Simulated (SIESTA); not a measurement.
Input and output of a self-consistent single point for AlN in the zinc-blende structure, not its stable wurtzite form (R3m with one atom displaced, 2 atoms in the cell) (SIESTA).

Computed with GGA PBEsol, numerical atomic orbitals DZP, PseudoDojo PBEsol standard norm-conserving potentials (rewritten from UPF to PSML) in SIESTA.

```xyz
2
Lattice="0.0000 2.2010 2.2010 2.2010 0.0000 2.2010 2.2010 2.2010 0.0000" Properties=species:S:1:pos:R:3 pbc="T T T"
Al     0.0289     0.0289     0.0289
N      1.1005     1.1005     1.1005
```

Reference input (self-consistent single point, DFT, GGA PBEsol, numerical atomic orbitals DZP, PseudoDojo PBEsol standard norm-conserving potentials (rewritten from UPF to PSML)): XC.functional = GGA; XC.authors = PBEsol; potentials = PseudoDojo PBEsol standard; PAO.BasisSize = DZP; PAO.EnergyShift = 0.01 Ry; MeshCutoff = 300 Ry; kgrid.MonkhorstPack = 7 7 7; OccupationFunction = FD; ElectronicTemperature = 50 meV; MaxSCFIterations = 150; SCF.Mixer.Method = Broyden; SCF.Mixer.Weight = 0.2. This run's input differs from it in these lines:

```diff
@@ -28,5 +28,5 @@
 %block kgrid.MonkhorstPack
-    7   0   0  0.0
-    0   7   0  0.0
-    0   0   7  0.0
+    6   0   0  0.0
+    0   6   0  0.0
+    0   0   6  0.0
 %endblock kgrid.MonkhorstPack
```

Log, with long lists cut:

```
        iscf     Eharris(eV)        E_KS(eV)     FreeEng(eV)     dDmax    Ef(eV) dHmax(eV)
   scf:    1     -338.988867     -345.033892     -345.033892  1.615665 -6.609958  7.301357
   scf:    2     -347.551849     -346.456802     -346.456802  0.048989 -5.934068  3.416472
   scf:    3     -346.982330     -346.849257     -346.849257  0.046186 -6.453406  0.069041
   scf:    4     -346.850082     -346.849692     -346.849692  0.004482 -6.449393  0.057648
   scf:    5     -346.850348     -346.850036     -346.850036  0.010933 -6.426479  0.004341
   [... 3 lines left out ...]
   scf:    9     -346.850042     -346.850041     -346.850041  0.000048 -6.424974  0.000201
   scf:   10     -346.850041     -346.850041     -346.850041  0.000020 -6.424978  0.000161
   scf:   11     -346.850041     -346.850041     -346.850041  0.000011 -6.424985  0.000131
   scf:   12     -346.850041     -346.850041     -346.850041  0.000006 -6.424996  0.000106
SCF Convergence by DM+H criterion
max |DM_out - DM_in|         :     0.0000057177
max |H_out - H_in|      (eV) :     0.0001060266
SCF cycle converged after 12 iterations

Using DM_out to compute the final energy and forces

siesta: E_KS(eV) =             -346.8500

siesta: E_KS - E_eggbox =      -346.8500

siesta: Atomic forces (eV/Ang):
     1   -0.459443   -0.459443   -0.459443
     2    0.459503    0.459503    0.459503
   Tot    0.000060    0.000060    0.000060
   Max    0.459503
   Res    0.459473    sqrt( Sum f_i^2 / 3N )
   Max    0.459503    constrained

Stress tensor Voigt[x,y,z,yz,xz,xy] (kbar):        9.61        9.61        9.61      -22.58      -22.58      -22.58
(Free)E + p*V (eV/cell)     -346.9779
Target enthalpy (eV/cell)     -346.8500

siesta: Program's energy decomposition (eV):
siesta: FreeEng =      -346.850041

   [... lines left out ...]
siesta: Cell volume =         21.323600 Ang**3
siesta:          -9.60967625        -46.60490061  kBar
   [... lines left out ...]
               2s      2s      2py     2pz     2px     2py     2pz     2px
               3Pdxy   3Pdyz   3Pdz2   3Pdxz   3Pdx2-y2
   2  5.082   1.295   0.154   0.813   0.813   0.813   0.393   0.393   0.393
              0.003   0.003   0.003   0.003   0.003

mulliken: Qtot =        8.000

Mulliken Atomic Populations:
Atom #   charge [q] valence [e]  Species
     1     0.081993    2.918007  Al
     2    -0.081993    5.081993  N
 Total     0.000000
```

The run converged in 12 iterations. Against the reference run the free energy is nearly the same (within 1 meV/atom), the pressure hardly changes (-0.97 to -0.96 GPa), the largest force stays at 0.796 eV/Å and the gap on the mesh goes from 3.399 to 3.092 eV. That fall is a matter of sampling: the conduction-band minimum of zinc-blende AlN lies at X, which the 6 6 6 mesh contains and the 7 7 7 mesh misses.

The starting cell has typed, rounded lattice constants, without a prior relaxation at this level. Its lattice was rescaled by up to half a per cent. One atom was moved a little off its site on purpose. Values carry the incompleteness of an atom-centred basis.
